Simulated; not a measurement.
Amorphous silicon nitride (Si30N40), 70 atoms at 2.74 g/cm³, one PBE-relaxed geometry, zone centre. Methods: PBE, scalar-relativistic without spin-orbit coupling; r2SCAN, scalar-relativistic without spin-orbit coupling; HSE06, scalar-relativistic without spin-orbit coupling. Plane waves to 420 eV (r2SCAN 500 eV); exact exchange is cut at the cell's faces. At PBE the levels at both edges of the gap are localised (band-tail or defect states), and the nearest spread-out levels lie 3.1 eV apart at the zone centre. All rungs ran without spin polarisation.

It comes from a melt-quench run on a machine-learned potential (CHGNet), relaxed afterwards by DFT. N atoms were pushed apart under 1.9 Å during the dynamics, to hinder bonds among them. The hot cell started wider than the set density and was brought back towards it in steps. It is the lowest in DFT energy of 2 quenches. It is a model cell: composition and starting density were chosen by hand, and all elements were melted together. No dispersion term was used. A short ab initio anneal came between quench and relaxation. Its density started from a set value of 2.74 and ended at 2.74 g/cm³. Cooling (nominally 150 K/ps over its main leg) ran many orders faster than in experiment, which tends to leave more defects and strain. Values belong to this one cell and scatter from quench to quench. The volume was held where the preparation left it and the shape relaxed, at a PBE pressure of -5.6 GPa (tension). Stress components on the final sampling reach 5.7 GPa.

The relaxation ran on the zone centre alone. At PBE the gap between localised states is 0.71 eV on a 2×2×2 Γ-centred mesh, and the spacing at the zone centre alone 0.71 eV.

Question: What zone-centre spacing does r2SCAN give, roughly?

Answer: 0.92 eV (+0.21 eV against PBE).

Question: What zone-centre spacing does HSE06 give, roughly?

Answer: 1.75 eV (+1.04 eV against PBE).

The highest filled and the lowest empty state spread over these numbers of atoms (participation numbers): PBE: 11.6 and 4.0; r2SCAN: 10.6 and 3.8; HSE06: 11.4 and 3.5.
